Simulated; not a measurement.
## A computed series for CdTe: response to strain

The parent structure is CdTe in the zinc blende structure (space group F-43m, No. 216; a = 6.4086 Å). Axes: x, y, z lie along the cube axes.

Strains are applied to the cell and any free atomic positions relax; under biaxial strain the out-of-plane vector relaxes too.

Level of theory: LDA (PAW; 420 eV plane waves; no SOC).

Candidates:
(a) biaxial strain +1.00 %, plane normal [001], relaxed out of plane
(b) biaxial strain −1.00 %, plane normal [001], relaxed out of plane
(c) biaxial strain −2.50 %, plane normal [001], relaxed out of plane
(d) biaxial strain +0.50 %, plane normal [001], relaxed out of plane
(e) biaxial strain +2.50 %, plane normal [001], relaxed out of plane

### Question
Order them by out-of-plane strain, highest first.

### Answer
(c) biaxial strain −2.50 %, plane normal [001], relaxed out of plane (+3.37 %), (b) biaxial strain −1.00 %, plane normal [001], relaxed out of plane (+1.36 %), (d) biaxial strain +0.50 %, plane normal [001], relaxed out of plane (-0.68 %), (a) biaxial strain +1.00 %, plane normal [001], relaxed out of plane (-1.38 %), (e) biaxial strain +2.50 %, plane normal [001], relaxed out of plane (-3.51 %)

No phonon test of stability was made.
